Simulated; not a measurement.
Starting structure for SiH4 on the (111) surface of germanium (2x2 Ge adatom at T4; a constructed slab, bottom: 4 H on 4 bottom sites), one in a cell of 57 Å², started at the site 'bridge Ge-Ge (span 4.7 Å)'.

```
CELL_PARAMETERS angstrom
      8.14587     0.00000     0.00000
     -4.07294     7.05453     0.00000
      0.00000     0.00000    33.50000
ATOMIC_POSITIONS crystal
  Ge 0.00000 0.00000 0.33721
  Ge 0.50000 0.00000 0.33721
  Ge 0.00000 0.50000 0.33721
  Ge 0.50000 0.50000 0.33721
  Ge 0.16667 0.33333 0.36203
  Ge 0.66667 0.33333 0.36203
  Ge 0.16667 0.83333 0.36203
  Ge 0.66667 0.83333 0.36203
  Ge 0.16726 0.33274 0.43637
  Ge 0.66549 0.33274 0.43637
  Ge 0.16726 0.83451 0.43637
  Ge 0.66667 0.83333 0.43505
  Ge 0.33333 0.16667 0.46255
  Ge 0.83183 0.16366 0.46045
  Ge 0.33634 0.66817 0.46045
  Ge 0.83183 0.66817 0.46045
  Ge 0.33333 0.16667 0.53774
  Ge 0.82714 0.15427 0.53493
  Ge 0.34573 0.67286 0.53493
  Ge 0.82714 0.67286 0.53493
  Ge 0.00149 0.00075 0.56398
  Ge 0.49925 0.00075 0.56398
  Ge 0.00000 0.50000 0.54781
  Ge 0.49925 0.49851 0.56398
  Ge 0.97630 0.98815 0.63988
  Ge 0.51185 0.98815 0.63988
  Ge 0.00000 0.50000 0.62053
  Ge 0.51185 0.52370 0.63988
  Ge 0.15863 0.34137 0.65603
  Ge 0.68275 0.34137 0.65603
  Ge 0.15863 0.81725 0.65603
  Ge 0.66667 0.83333 0.67800
  H  0.00082 0.00041 0.29069
  H  0.49959 0.00041 0.29069
  H  0.00000 0.50000 0.29070
  H  0.49959 0.49918 0.29069
  Ge 0.00000 0.50000 0.69946
  Si 0.33333 0.66667 0.78006
  H  0.50520 0.66667 0.76513
  H  0.33333 0.83853 0.76513
  H  0.16147 0.49480 0.76513
  H  0.33333 0.66667 0.82454
```

Method: PBE with D3(BJ) dispersion (plane waves to 420 eV, PAW).

Set-up: 42 atoms, 13.7 Å thick at the start with caps and adatoms under the adsorbate (thin: gaps and levels are the slab's own); mesh 3x3x1; 0.01 eV smearing; dipole correction on; 20 atoms held, the rest relaxed; no symmetry held; no spin (no spin-polarised run to compare, though such a face may carry moments), no spin-orbit, no U. Held atoms (counted from 1): 1, 2, 3, 4, 5, 6, 7, 8, 9, 10, 11, 12, 13, 14, 15, 16, 33, 34, 35, 36.

Which atoms move most when this structure relaxes, how far, and what energy is gained?

the energy falls by 0.15 eV. At the end no host atom lies within bonding distance. In D3-corrected PBE this state lies 0.05 eV over the lowest of the starts that converged ('over Ge at depth 1.5 Å'). Moves over a fifth of the largest (Å, atoms counted from 1):…

| atom | Δx | Δy | Δz |
|---|---|---|---|
| H42 | -1.18 | 2.18 | -0.99 |
| H39 | -0.22 | 2.42 | 0.43 |
| Si38 | -0.14 | 1.95 | -0.56 |
| H40 | 0.18 | 1.51 | -1.28 |
| H41 | 0.62 | 1.71 | -0.38 |

Path of the relaxation:

```
step  E − E_final (eV)  largest force component (eV/Å)
----  ----------------  ------------------------------
1                0.146                           0.256
5                0.084                           0.023
10               0.069                           0.199
14               0.043                           0.150
18               0.038                           0.033
22               0.023                           0.121
27               0.005                           0.142
31               0.000                           0.014
```
